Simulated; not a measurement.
# HfO2: biaxial strain +2.50 %, plane normal [001], relaxed out of plane

Start from HfO$_{2}$ in the fluorite structure (space group Fm-3m, No. 225; a = 5.0438 Å). Axes: x, y, z lie along the cube axes.

Perturbation: biaxial strain +2.50 %, plane normal [001], relaxed out of plane (Cartesian); in-plane vectors clamped, the third vector and the atoms free.

The values are results of PBEsol (PAW, no spin-orbit coupling), not measurements. Γ-centred 11×11×11 mesh, Fermi–Dirac width 0.05 eV.

The volume per atom goes up by 0.445 Å³ (10.69 Å³ → 11.14 Å³) and the space group changes from Fm-3m (No. 225) to I4/mmm (No. 139). The energy grows by 26 meV/atom and the pressure (mean of the normal stresses, compression positive) goes from zero to -9.83 GPa. The band gap decreases by 0.384 eV to 3.30 eV and the gap character is indirect, M → Γ. The smallest direct gap drops by 0.35 eV to 3.34 eV and the electron mass changes from 1.1 mₑ along k, 0.70 mₑ across (at X) to 1.7 mₑ out of plane, 0.57 mₑ in plane (at Γ). The hole mass is 0.28 mₑ along k, 2.8 mₑ across (at M) and the out-of-plane strain comes out as -0.86 %. The ratio −ε⊥/ε∥ amounts to 0.34 and the mean in-plane stress (compression positive) comes out as -14.7 GPa.

With Hf present, leaving out spin-orbit coupling can change the band edges. Masses are band curvatures over ±0.01 Å⁻¹ around the edge. Along k means along the line from Γ to the band edge. Stability against distortions was not tested. This is not the structure that HfO2 has at room temperature and ambient pressure. k-point labels follow each cell's own Brillouin zone.
